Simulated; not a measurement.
## Pulling apart hexagonal WC on a (11-20) plane

A periodic column of 18 atoms of hexagonal WC on a (11-20) plane, 13.1 Å high with a cross-section of 14.41 Å², is opened rigidly by δ between two planes (CW and CW) that lie 1.46 Å apart in the crystal; no atom relaxes. E is the energy per area over the closed crystal. It reaches 8.48 J/m² at δ = 3.5 Å and 8.553 J/m² at 7 Å, which is taken as W, the work of separation into unrelaxed faces. Rose's binding relation, made for metals, has E = W·[1 - (1 + t)·exp(-t)] with t = δ/λ, so each row gives a t, and t should be a line through zero in δ. At large t a small error in W moves t much: 1 % in W is about 0.05 at t = 3. Level of theory: PBE (plane waves to 420 eV, PAW). All rows share a 15×8×4 k mesh and Fermi-Dirac smearing of 0.1 eV (energies taken to zero smearing), without spin polarisation or spin-orbit coupling.

```
δ (Å)     t  E (J/m²)
-----  ----  --------
0.30   0.59     1.010
0.45   0.90     1.934
0.60   1.21     2.927
0.80   1.65     4.202
1.00   2.10     5.307
1.70      ?         ?
```

Problem. Fit t against δ with a straight line, and predict the withheld value at δ = 1.70.

Solution. With u = δ - 0.63, the rows have u = -0.33000, -0.18000, -0.03000, 0.17000, 0.37000. Means: u 0, t 1.290. About the means, the sum of products is 0.66450 and the sum of squares of u is 0.30800; the slope is their ratio. Least squares gives t = 1.290 + 2.157·u. Residuals (row less fit): 0.012, -0.002, -0.015, -0.007, 0.012; standard error 0.014 (degrees of freedom: 3). The slope gives λ = 0.46 Å, and the line's value at δ = 0 is -0.07, where the relation has zero. The relation's largest opening stress is W/(e·λ) = 8.553/(2.718 × 0.46) × 10 = 68 GPa; the steepest step between computed openings has 66 GPa. At the withheld row, u = 1.07000, so t = 1.290 + 2.157 × 1.07000 = 3.598. The calculation gives 3.62, 0.022 above the prediction (0.7 % of the range of t in the table). The row lies outside the fitted rows, so this is an extrapolation.

 Openings of 0.15, 1.3, 2.2 and 2.8 Å were run too and aren't shown. Only series are tabulated where E rises all the way to W of 0.6 J/m² or more and the shown t lie near a line through zero, so the table doesn't show how often the relation holds.

In energy, the predicted t means E = 8.553 × [1 - (1 + 3.60)·exp(-3.60)] = 7.48 J/m², against 7.50 J/m² from the run.

Each row is one calculation, so residuals can be the form's limits or numerical noise.
